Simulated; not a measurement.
What electrons 5.0×10^21 cm⁻³ does to SiSe2

The reference is SiSe$_{2}$ (space group Ibam, No. 72; a = 6.615 Å, b = 11.269 Å, c = 5.933 Å; made of chains).

One thing is altered: electron doping at 5.0×10^21 cm⁻³ (1.11 per cell), with a uniform compensating background at fixed cell and a 300 K Fermi–Dirac width.

Method: PBE (plane waves to 420 eV, PAW, no spin-orbit coupling). Γ-centred 11×11×11 mesh, Fermi–Dirac width 0.0259 eV.

The gap between the host's bands shrinks by 0.29 eV (2.22 eV → 1.93 eV) and the gap character changes from indirect, Σ₀–Γ (12 % along) → G₀–X (25 % along) to indirect, F₀ → k = (0.455, 0.455, -0.455) in the run's primitive reciprocal basis. The Fermi level relative to the doped band's edge (positive inside the band; to 0.05 eV) comes out as +0.40 eV.

Final structure:

```
CELL_PARAMETERS angstrom
     -3.30744     5.63456     2.96628
      3.30744    -5.63456     2.96628
      3.30744     5.63456    -2.96628
ATOMIC_POSITIONS crystal
  Se 0.38307 0.30730 0.69037
  Se 0.88307 0.19270 0.07577
  Se 0.11693 0.80730 0.92423
  Se 0.61693 0.69270 0.30963
  Si 0.25000 0.25000 0.00000
  Si 0.75000 0.75000 0.00000
```
Cell charge -1.10559.

Charged cell with a jellium background: band edges are those of the host's band count, energies are not comparable with the neutral cell, and many-body gap narrowing is missing. No phonon test of stability was made. No dispersion term is included, though the crystal is made of layers, chains or molecules, so its spacings can come out too wide.

The program is a quantum-chemistry and plane-wave code.
